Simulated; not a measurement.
Reference: ZnS (P6_3mc), r2SCAN with spin-orbit coupling, rigid bands (plane waves, PAW); axes and stresses refer to this cell.

```
CELL_PARAMETERS angstrom
      3.78213     0.00000     0.00000
     -1.89107     3.27542     0.00000
      0.00000     0.00000     6.20780
ATOMIC_POSITIONS crystal
  Zn 0.33333 0.66667 0.00042
  Zn 0.66667 0.33333 0.50042
  S  0.33333 0.66667 0.37458
  S  0.66667 0.33333 0.87458
```

The hole mass along x is 1.02 mₑ and the Seebeck coefficient, p-type 1e19 cm⁻³ comes out as 360 μV/K. The electron conductivity mass is 0.21 mₑ.

```csv
Change,hole mass along x,"Seebeck coefficient, p-type 1e19 cm⁻³",electron conductivity mass
biaxial stress in the c plane of -4 GPa (compression positive),1.43 mₑ,295 μV/K,0.20 mₑ
biaxial stress in the c plane of 1 GPa (compression positive),0.97 mₑ,___,___
biaxial stress in the c plane of 2 GPa (compression positive),0.94 mₑ,___,0.21 mₑ
hydrostatic pressure of 2 GPa (compression positive),___,357 μV/K,0.21 mₑ
hydrostatic pressure of 4 GPa (compression positive),0.96 mₑ,353 μV/K,0.22 mₑ
uniaxial stress along c of -1 GPa (compression positive),0.98 mₑ,356 μV/K,0.21 mₑ
```

What belongs in the gaps?


- biaxial stress in the c plane of 1 GPa (compression positive), Seebeck coefficient, p-type 1e19 cm⁻³: 355 μV/K
- biaxial stress in the c plane of 1 GPa (compression positive), electron conductivity mass: 0.21 mₑ
- biaxial stress in the c plane of 2 GPa (compression positive), Seebeck coefficient, p-type 1e19 cm⁻³: 353 μV/K
- hydrostatic pressure of 2 GPa (compression positive), hole mass along x: 0.99 mₑ

Masses are for dilute carriers at 300 K, harmonic means over directions unless an axis is named. Seebeck coefficients are for the stated density at 300 K, with one relaxation time for all states and whether or not that doping can be reached. Stresses and pressures are the targets of the relaxation.  The structure type is held under load, also where the real crystal would transform.

ZnS (P6_3mc) is not the form stable at room temperature and pressure; it is a metastable, high-pressure, high- or low-temperature or hypothetical form.
